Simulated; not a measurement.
Input and output of a relaxation of cell and atoms for InAs (P1, 2 atoms in the cell).

Computed with PBE, PAW files (plane waves).

```xyz
2
Lattice="0.0000 3.0536 3.0536 3.0536 0.0000 3.0536 3.0536 3.0536 0.0000" Properties=species:S:1:pos:R:3 pbc="T T T"
In     4.5910     4.5800     4.6029
As    -0.0107     0.0004    -0.0225
```

Reference input (self-consistent single point, DFT, PBE, plane waves, PAW files): kpoints.mp_grid.grid = 6 6 6; hamiltonian.xc = pbe; hamiltonian.pseudopotentials = {kind: paw} (the program's default PAW files); scf.occupations.method = gaussian; scf.occupations.width = 0.1 eV. This run's input differs from it in these lines:

```diff
@@ -16,2 +16,4 @@
   occupations: { method: gaussian, width: 0.1 }
+relax:
+  cell: {}
 output:
```

The program printed (abridged):

```
   [... SCF lines of the steps left out ...]
relax step   1: F+E_penalty+E_count = -10454.50427965 eV  Δ(F+E_penalty+E_count) = +0.000e0 eV  max|allowed force component| = 3.230e-1 eV/Å  Δτ_max = 0.0000 Å  P = +2.191 GPa  Ω = 56.944 Å³  (9 SCF iters, dr2 threshold 1.00e-7 eV, accepted)
relax step   2: F+E_penalty+E_count = -10454.52515116 eV  Δ(F+E_penalty+E_count) = -2.087e-2 eV  max|allowed force component| = 1.086e-1 eV/Å  Δτ_max = 0.0365 Å  P = -0.549 GPa  Ω = 59.969 Å³  energy of the carried Pulay correction = -4.485e-4 eV  [...]
relax step   3: F+E_penalty+E_count = -10454.52772059 eV  Δ(F+E_penalty+E_count) = -2.569e-3 eV  max|allowed force component| = 4.049e-3 eV/Å  Δτ_max = 0.0118 Å  P = -0.058 GPa  Ω = 59.343 Å³  energy of the carried Pulay correction = -3.575e-4 eV  [...]
relax step   4: F+E_penalty+E_count = -10454.52775658 eV  Δ(F+E_penalty+E_count) = -3.600e-5 eV  max|allowed force component| = 6.265e-5 eV/Å  Δτ_max = 0.0006 Å  P = -0.001 GPa  Ω = 59.274 Å³  energy of the carried Pulay correction = -3.474e-4 eV  [...]
relax step   5: F+E_penalty+E_count = -10454.52809731 eV  Δ(F+E_penalty+E_count) = -3.407e-4 eV  max|allowed force component| = 7.316e-5 eV/Å  Δτ_max = 0.0000 Å  P = -0.000 GPa  Ω = 59.274 Å³  stress off target by 3.59e-3 GPa  SCF on the basis [...]
basis re-selected at this cell: Δ(F+E_penalty+E_count) = -3.407e-4 eV, ΔP = +0.001 GPa vs the last step
Free energy (F): -10454.528097 eV
Internal energy: -10454.527383 eV  (E = F + TS)
E sigma→0 (E₀):  -10454.527740 eV
Entropy (-TS):   -0.000714 eV (-0.357 meV/atom)
Fermi energy:    6.825949 eV
--- Forces (eV/Å), atoms counted from 1 ---
  atom   1  In     0.00003489     0.00007316     0.00006330
  atom   2  As    -0.00003488    -0.00007315    -0.00006328
--- Stress (GPa, compression-positive) ---
       -0.000799      -0.002399       0.001355
       -0.002399      -0.001521      -0.001154
        0.001355      -0.001154       0.001894
  P = ⅓ Tr σ = -0.0001 GPa (-0.001 kbar)
   [... lines left out ...]
  cell:  # Å, volume = 59.2736 Å³
    - [3.222262313522959e-5, 3.094827731409764, 3.094495809299837]
    - [3.0946286374079013, 0.00016193914575017966, 3.094366092777222]
    - [3.0948154624135014, 3.0948848398927487, -2.4885859849660023e-5]
  atoms:
    - { symbol: In, position: [0.7499976357221586, 0.7500124506979029, 0.749992247833904] }
    - { symbol: As, position: [2.3642778409668716e-6, -1.2450697902784035e-5, 7.752166096084123e-6] }
```

The run converged. 

Summary of the result:
* **Free energy E − TS (on the zero of these files)**: -10454.5281 eV
* **Fermi level (on the code's own zero)**: 6.83 eV
* **Pressure**: 0.00 GPa
* **Final cell**: a = c = 4.377 Å, b = 4.376 Å, α = β = γ = 60.00°
* **Final volume per atom**: 29.64 Å³
* **Relaxation steps**: 5

The starting cell comes from a database of computed structures (which also holds hypothetical and non-ambient phases and stackings), without a prior relaxation at this level. Its atoms were displaced at random from the sites of space group no. 216. The program's pressure includes its estimate of the finite-basis (Pulay) stress. The run gives no clean gap (levels at the Fermi energy touch, overlap or are partly filled at this smearing), which alone does not show that the compound is a metal.

Cost on one core of a shared machine: roughly 30 s.

Keys are those of the program.
